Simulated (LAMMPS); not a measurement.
Segregation of V to boundaries in Fe (bcc) at 0 K.

Method: classical force field (static), pair style eam/fs, file VFe_mm.eam.fs (LAMMPS).

```tsv
boundary	strongest binding	binding sites	boundary energy
Σ11 symmetric tilt [1-10] (332)	-0.22 eV	27 %	1.02 J/m²
Σ17 symmetric tilt [001] (410)	-0.17 eV	30 %	1.09 J/m²
Σ17 symmetric tilt [1-10] (223)	-0.14 eV	32 %	1.11 J/m²
Σ21 symmetric tilt [111] (4-51)	-0.20 eV	27 %	1.10 J/m²
Σ27 symmetric tilt [1-10] (552)	-0.27 eV	40 %	1.32 J/m²
Σ3 symmetric tilt [1-10] (112)	-0.03 eV	0 %	0.260 J/m²
Σ37 symmetric tilt [001] (610)	-0.23 eV	30 %	0.972 J/m²
Σ39 symmetric tilt [111] (5-72)	-0.14 eV	40 %	1.16 J/m²
Σ5 symmetric tilt [11-2] (5-12)	-0.28 eV	26 %	1.18 J/m²
Σ51 symmetric tilt [1-10] (772)	-0.35 eV	47 %	1.26 J/m²
Σ65 symmetric tilt [001] (810)	-0.25 eV	33 %	0.873 J/m²
Σ7 symmetric tilt [11-2] (4-21)	-0.15 eV	40 %	1.24 J/m²
Σ89 symmetric tilt [001] (850)	-0.29 eV	25 %	1.15 J/m²
```
